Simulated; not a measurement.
The parent structure is BaHfO3 in the cubic perovskite structure (space group Pm-3m, No. 221; a = 4.158 Å). Axes: x, y, z lie along the cube axes.

The values are results of DFT with PBEsol, PAW potentials and a 420 eV plane-wave cutoff, scalar-relativistic without spin-orbit coupling, not measurements.

Before the change:

```
Property    Value
--------  -------
Band gap  3.58 eV
```

Perturbation: biaxial strain +2.40 %, plane normal [001], relaxed out of plane (Cartesian); in-plane vectors clamped, the third vector and the atoms free.

**Question.** How does this affect the in-plane stress?

**Answer.** The mean in-plane stress (compression positive) comes out as -8.1 GPa.

**Question.** Estimate the effect on the electron mass.

**Answer.** The electron mass comes out as 2.2 mₑ out of plane, 0.34 mₑ in plane (at Γ).

**Question.** How does this affect the band gap?

**Answer.** The band gap decreases by 0.21 eV (3.58 eV → 3.37 eV).

Spin-orbit coupling, missing from the scalar runs, can matter with Hf. Masses are band curvatures over ±0.01 Å⁻¹ around the edge. No phonon test of stability was made.
